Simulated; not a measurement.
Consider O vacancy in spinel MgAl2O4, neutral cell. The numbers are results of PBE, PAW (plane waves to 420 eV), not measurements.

Cell of 56 host sites held at the relaxed PBE lattice; the Γ point alone; Fermi-Dirac width 0.01 eV, spin-restricted; finite-size errors left in. No zero-point or tunnelling terms. The charge state is imposed; whether it is stable for some Fermi level was not computed. Forms of the defect that were not tried may lie lower.

Barriers: single points on a 2×2×2 k-point mesh shifted by half a step at the bands' geometries (they differ from the bands' own by up to 0.61 eV, and are uncertain by about as much).

The step: a nearby O atom hops onto the vacant site. Atoms about the jump, Cartesian Å from the middle of the jump, before and after:

```
atom     x0     y0     z0     x1     y1     z1
----  -----  -----  -----  -----  -----  -----
O1     1.12   0.00   1.12  -1.12   0.00  -1.12
Mg2   -0.10  -1.03  -0.10   0.10  -1.03   0.10
Al3    1.02   1.93   1.02   1.01   1.95   1.01
Al4   -1.01   1.95  -1.01  -1.02   1.93  -1.02
O5     0.91   2.05  -0.91   0.91   2.05  -0.91
O6    -0.91   2.05   0.91  -0.91   2.05   0.91
Mg7    2.03   0.91  -2.04   2.04   0.91  -2.03
Mg8   -2.04   0.91   2.03  -2.03   0.91   2.04
O9     1.12  -2.25  -1.13   1.13  -2.25  -1.12
O10   -1.13  -2.25   1.12  -1.11  -2.25   1.13
```

**Question.** Predict the transition state.

**Answer.** 
| atom | x | y | z |
|---|---|---|---|
| O1 | 0.00 | 0.42 | 0.00 |
| Mg2 | 0.00 | -1.38 | 0.00 |
| Al3 | 0.92 | 1.94 | 0.92 |
| Al4 | -0.93 | 1.94 | -0.93 |
| O5 | 0.99 | 2.27 | -1.00 |
| O6 | -0.99 | 2.27 | 0.99 |
| Mg7 | 1.96 | 0.91 | -1.97 |
| Mg8 | -1.97 | 0.91 | 1.96 |
| O9 | 1.18 | -2.27 | -1.19 |
| O10 | -1.18 | -2.27 | 1.18 |
It lies 5.00 eV above the start and 5.00 eV above the end. The check of the saddle point's order was inconclusive, and it lies on a symmetry element of the cell, where a band can be held.
